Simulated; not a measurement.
Data:

```
BaZrO3
1.0
    4.22716     0.08454     0.00000
    0.08454     4.22716     0.00000
    0.00000     0.00000     4.22716
Ba Zr O
1 1 3
Direct
  0.00000   0.00000   0.00000
  0.50000   0.50000   0.50000
  0.50000   0.00000   0.50000
  0.00000   0.50000   0.50000
  0.50000   0.50000   0.00000
```

No spin polarisation.

Method: Kohn–Sham DFT with the PBE functional, run with PAW and 420 eV plane waves, spin-orbit coupling left out. k-mesh 8×8×8 (Γ-centred); smearing 0.05 eV (Fermi–Dirac).

Problem. What space group does the calculation give?

Solution. Cmmm (No. 65).

Problem. Predict the pressure (mean of the normal stresses, compression positive).

Solution. 0.08 GPa.

The cells carry an imposed strain or load. Stability against distortions was not tested. The cell was made from BaZrO₃ in the cubic perovskite structure (space group Pm-3m, No. 221) by this change: tensor shear ε_xy = +2.00 %.
